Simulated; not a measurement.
Start from LiTaO₃ (space group R3c, No. 161).

```
CELL_PARAMETERS angstrom
      2.56833     1.48282     4.60031
     -2.56833     1.48282     4.60031
      0.00000    -2.96565     4.60031
ATOMIC_POSITIONS crystal
  Li 0.70482 0.70482 0.70482
  Li 0.20482 0.20482 0.20482
  Ta 0.98786 0.98786 0.98786
  Ta 0.48786 0.48786 0.48786
  O  0.62250 0.87186 0.26267
  O  0.87186 0.26267 0.62250
  O  0.26267 0.62250 0.87186
  O  0.76267 0.37186 0.12250
  O  0.37186 0.12250 0.76267
  O  0.12250 0.76267 0.37186
```

Cartesian axes are those of the cell as printed.

All numbers come from r2SCAN, no spin-orbit coupling.

Modification: uniaxial stress, 3 GPa compression along z, with the cell and atoms free to relax against it.

Task: Estimate the effect on the secant Young's modulus along z.

Result: The secant Young's modulus along z comes out as 240 GPa.

Task: Predict the new energy relative to the base.

Result: The energy rises by 1.3 meV/atom.

Load acts through the strain it causes; cell and atoms are relaxed under it. Stability under load was not tested beyond the relaxation.
